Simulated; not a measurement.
# BaTe, response to strain

Base system: BaTe in the rock salt structure (space group Fm-3m, No. 225; a = 6.941 Å). Axes: x, y, z lie along the cube axes.

Strains are applied to the cell and any free atomic positions relax.

All numbers come from PBEsol, scalar-relativistic without spin-orbit coupling.

| uniaxial strain ε_zz (%) | band gap (eV) |
|---|---|
| -3 | 1.32 |
| -2.5 | 1.35 |
| -2 | 1.37 |
| -1.5 | ? |
| -1 | 1.42 |
| -0.5 | 1.44 |
| 0 | 1.46 |

**Question.** Fit E_g = E₀ + Dε (ε in %) to the rows shown and predict the withheld row.

**Answer.** Least squares on the printed values gives E₀ = 1.46 eV, D = 46.4 meV per % of strain (largest residual 0.00 eV); this predicts 1.39 eV, and the run gives 1.40 eV, in agreement.

With Te present, leaving out spin-orbit coupling can change the band edges. Whether these cells are dynamically stable was not tested.
